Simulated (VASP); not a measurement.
## MgI2: stress against strain

MgI2 (1T layered, P-3m1, 38.634 Å³/atom and stress up to 0.08 GPa in the relaxed cell, c along z) under an equal strain ε along x and y, with z held. PBE in VASP (plane waves, PAW), 480 eV, 8×8×6 Γ-centred mesh, Gaussian smearing 0.05 eV; ions are relaxed, or left where forces stay under 0.02 eV/Å, within the symmetry of each cell. Against the start cell, which lies near the measured one, the relaxed cell differs by 13.3 % in volume and 10.2 % in c; the values below rest on it. Stress is positive for a compressed cell.

Here s stands for strain and y for stress xx.

```
strain (%)  stress xx (GPa)
----------  ---------------
-3.00                     ?
-1.50                  0.77
-1.00                  0.49
-0.50                  0.23
0.00                  -0.03
0.50                  -0.26
1.00                  -0.49
1.50                  -0.70
```

The 7 complete rows are fitted with a straight line, y against s. Means: s 0, y 0.001. About the means, the sum of products is -3.4300 and the sum of squares of s is 7.0000; the slope is their ratio. Least squares gives y = 0.001 - 0.4900·s. Residuals (row less fit): 0.034, -0.001, -0.016, -0.031, -0.016, -0.001, 0.034; standard error 0.028 (degrees of freedom: 5). The slope gives the elastic constants C11 + C12 = 49 ± 1 GPa (± standard error of the fit, which holds the terms cut off).

Task: Predict the withheld y at s = -3.00 from the fit, and compare with the calculation.

Result: y = 0.001 - 0.4900 × (-3.0) = 1.471 GPa. The calculation gives 1.68 GPa, 0.209 GPa above the prediction (8.8 % of the range of y in the table). The row lies outside the fitted rows, so this is an extrapolation. From the scatter of the fitted rows alone, a prediction at this place has a standard error of 0.043 GPa, so the miss is 4.9 times that.

A polynomial of degree 2 through the 12 other runs of the series gives 1.68 there, so most of the miss is curvature that the fit leaves out. Spin-orbit coupling is left out, which can shift these values for the heavy elements here. For MgI2: without a dispersion term in the relaxation, distances and binding between the weakly bound layers, chains or molecules are unreliable, and so is what depends on them. Rows are the converged runs of the series near zero and its far end, less any whose ions stayed unrelaxed beside relaxed ones; series whose fitted rows scatter by over a few per cent of the range, as at a crossing or softening among them, aren't shown in this form. Most that stay on the fit to the last digits aren't either.
